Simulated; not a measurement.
**NaCl: response to strain**

Take NaCl in the rock salt structure (space group Fm-3m, No. 225) as the base.

```
NaCl
1.0
    0.00000     2.84776     2.84776
    2.84776     0.00000     2.84776
    2.84776     2.84776     0.00000
Cl Na
1 1
Direct
  0.00000   0.00000   0.00000
  0.50000   0.50000   0.50000
```

Cartesian axes are those of the cell as printed.

Strains are applied to the cell and any free atomic positions relax; under biaxial strain the out-of-plane vector relaxes too; under stress the whole cell relaxes.

Method: PBE (PAW, scalar-relativistic without spin-orbit coupling).

Notes on the quantities. pressure: mean of the normal stresses, compression positive.

| change | electron mass | pressure | band gap | shortest interatomic distance |
|---|---|---|---|---|
| base | 0.40 mₑ (at Γ) | 0.00 GPa | 5.00 eV | 284.8 pm |
| biaxial strain −4.78 %, plane normal [001], relaxed out of plane | 0.38 mₑ out of plane, 0.41 mₑ in plane (at Γ) | 2.40 GPa | 5.25 eV | 271.2 pm |
| biaxial strain −2.54 %, plane normal [001], relaxed out of plane | 0.40 mₑ (at Γ) | 1.08 GPa | 5.12 eV | 277.5 pm |
| biaxial strain +0.52 %, plane normal [001], relaxed out of plane | 0.40 mₑ (at Γ) | -0.17 GPa | 4.97 eV | 284.0 pm |
| biaxial strain +0.99 %, plane normal [001], relaxed out of plane | 0.40 mₑ (at Γ) | -0.32 GPa | 4.94 eV | 283.4 pm |
| biaxial strain +3.98 %, plane normal [001], relaxed out of plane | 0.41 mₑ (at Γ) | -1.06 GPa | 4.77 eV | 279.6 pm |
| biaxial strain −1.69 %, plane normal [111], relaxed out of plane | 0.40 mₑ (at Γ) | 0.52 GPa | 5.03 eV | 282.8 pm |
| tensor shear ε_xy = −2.47 % | – | 0.01 GPa | 4.89 eV | 284.8 pm |
| uniaxial stress, 2 GPa compression along z | 0.40 mₑ (at Γ) | – | 5.06 eV | 274.3 pm |
| uniaxial stress, 0.5 GPa compression along z | 0.40 mₑ (at Γ) | – | 5.02 eV | 281.7 pm |

Masses are band curvatures over ±0.01 Å⁻¹ around the edge. Stability under load was not tested beyond the relaxation.
